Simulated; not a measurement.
# Effective masses and thermopower of BaTiO₃ under load (space group P4mm)

Consider the following.

```
CELL_PARAMETERS angstrom
      4.07401     0.00000     0.00000
      0.00000     4.07401     0.00000
      0.00000     0.00000     4.04462
ATOMIC_POSITIONS crystal
  Ba 0.50000 0.50000 0.58440
  Ti 0.00000 0.00000 0.09921
  O  0.00000 0.50000 0.06358
  O  0.50000 0.00000 0.06358
  O  0.00000 0.00000 0.54921
```

Calculation: PBEsol with spin-orbit coupling, rigid bands (plane waves, PAW). Condition of this run: biaxial strain xx = yy = +3 %, z clamped with spin-orbit coupling. How the cell was made: cell and atoms relaxed with PBEsol, then loaded as said, with the atoms kept at their fractional positions and not relaxed again under the strain.

| Item | Result |
|---|---|
| band gap | 1.76 eV |
| electron conductivity mass (300 K, dilute) | 0.47 (x), 0.47 (y), 9.4 (z) mₑ |
| hole conductivity mass (300 K, dilute) | 1.13 (x), 1.13 (y), 45 (z) mₑ |
| effective density of states N_c (300 K) | 3.3e19 cm⁻³ |
| effective density of states N_v (300 K) | 1.4e20 cm⁻³ |
| density-of-states mass, electrons | 1.19 mₑ |
| density-of-states mass, holes | 3.1 mₑ |
| Seebeck coefficient, n-type 1e19 cm⁻³, 300 K (mean over x, y and z) | -316 μV/K |
| best n-type power factor at 300 K for τ = 10 fs (best axis; densities from 1e16 to 1e21 cm⁻³ tried, whether or not they can be reached) | 13.1 μW/(cm·K²) at 3e20 cm⁻³ |
| Seebeck coefficient, p-type 1e19 cm⁻³, 300 K (mean over x, y and z) | 457 μV/K |
| best p-type power factor at 300 K for τ = 10 fs (best axis; densities from 1e16 to 1e21 cm⁻³ tried, whether or not they can be reached) | 19.4 μW/(cm·K²) at 3e20 cm⁻³ |

Rigid bands; masses and Seebeck coefficients take one relaxation time τ for all states and one kind of carrier; polarons and phonon drag are left out.
